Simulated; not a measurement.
The reference is KTaO₃ in the cubic perovskite structure (space group Pm-3m, No. 221).

```xyz
5
Lattice="3.9901 0.0000 0.0000 0.0000 3.9901 0.0000 0.0000 0.0000 3.9901" Properties=species:S:1:pos:R:3 pbc="T T T"
K      0.0000     0.0000     0.0000
Ta     1.9951     1.9951     1.9951
O      0.0000     1.9951     1.9951
O      1.9951     1.9951     0.0000
O      1.9951     0.0000     1.9951
```

Cartesian axes are those of the cell as printed.

Method: r2SCAN, no SOC.

Base values:

| Quantity | Value |
|---|---|
| Pressure | 0.1 kbar |
| Band gap | 2.63 eV |

The change: tensile biaxial strain of 3.15 % in the plane normal to [001], as in epitaxy on a mismatched substrate; the out-of-plane cell vector relaxes, while symmetry (P4/mmm) holds the atoms at their centrosymmetric sites, so that no polar distortion can appear.

**Question.** Estimate the effect on the pressure.

**Answer.** The pressure (mean of the normal stresses, compression positive) shrinks by 90.35 kbar, from 0.1 kbar to -90.3 kbar.

**Question.** What does the calculation give for the out-of-plane strain after the change?

**Answer.** The out-of-plane strain is -1.04 %.

**Question.** Predict the new band gap.

**Answer.** The band gap falls by 0.23 eV to 2.40 eV.

Spin-orbit coupling, missing from the scalar runs, can matter with Ta. Whether these cells are dynamically stable was not tested.
